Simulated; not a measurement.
Here is the system:

Host crystal: rock-salt TiN, a metal or without a clear band gap (PBE).

End structure of the 1x1 (100) surface of rock-salt TiN (cut with top plane N + Ti):

```yaml
crystal:
  lattice:
    - [3.00301, 0.00000, 0.00000]
    - [0.00000, 3.00301, 0.00000]
    - [0.00000, 0.00000, 25.50000]
  atoms:
    - { symbol: N, position: [0.00000, 0.00000, 0.37332] }
    - { symbol: Ti, position: [0.50000, 0.50000, 0.37990] }
    - { symbol: N, position: [0.50000, 0.50000, 0.45741] }
    - { symbol: Ti, position: [0.00000, 0.00000, 0.45964] }
    - { symbol: N, position: [0.00000, 0.00000, 0.54259] }
    - { symbol: Ti, position: [0.50000, 0.50000, 0.54036] }
    - { symbol: N, position: [0.50000, 0.50000, 0.62668] }
    - { symbol: Ti, position: [0.00000, 0.00000, 0.62010] }
```

Model: 8-atom slab, 6.5 Å thick at the start (thin: gaps and levels are the slab's own), 10x10x1 mesh, Fermi-Dirac 0.1 eV, dipole correction, 4 atoms held, the rest relaxed; symmetry of the start imposed; no spin, no spin-orbit, no U.

**Question.** What is the computed work function of the top face (unnamed code with PBE)?

**Answer.** 2.82 eV
